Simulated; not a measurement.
Start from YSb in the zinc blende structure (space group F-43m, No. 216; a hypothetical phase, not in the database extracts checked).

```
YSb
1.0
    0.00000     3.47564     3.47564
    3.47564     0.00000     3.47564
    3.47564     3.47564     0.00000
Sb Y
1 1
Cartesian
  5.21346   5.21346   5.21346
  0.00000   0.00000   0.00000
```

Method: PBE, PAW, cutoff 420 eV, no SOC.

Base values:

The valley order is X along ⟨100⟩ 1.46 eV; a point along ⟨110⟩, about 0.5 Å⁻¹ from Γ 2.41 eV; a point along ⟨111⟩, about 0.3 Å⁻¹ from Γ 2.65 eV and the lattice parameter a comes out as 695.1 pm.

It is then changed as follows: a hydrostatic pressure of 22.5 GPa.

Task: Predict the new hole mass.

Result: The hole mass (degenerate bands, along [100]) is 0.33, 2.7 mₑ (at the X point on the [001] axis, so these are masses across the Γ–X line; along it both bands have 0.81 mₑ).

Task: Predict the new valley order.

Result: The valley order (the lowest conduction-band minima on the path, energy above the VBM, named in the base's zone) changes from X along ⟨100⟩ 1.46 eV; a point along ⟨110⟩, about 0.5 Å⁻¹ from Γ 2.41 eV; a point along ⟨111⟩, about 0.3 Å⁻¹ from Γ 2.65 eV to X along ⟨100⟩ 0.92 eV; a point along ⟨110⟩, about 0.5 Å⁻¹ from Γ 2.33 eV.

Task: Predict the new lattice parameter a.

Result: The lattice parameter a drops by 71.37 pm to 623.8 pm.

With Sb present, leaving out spin-orbit coupling can change the band edges. The levels and masses belong to the bands next to the band gap. Load acts through the strain it causes; cell and atoms are relaxed under it. Masses are band curvatures over ±0.01 Å⁻¹ around the edge. No phonon test of stability was made. Competing high-pressure phases were not computed.
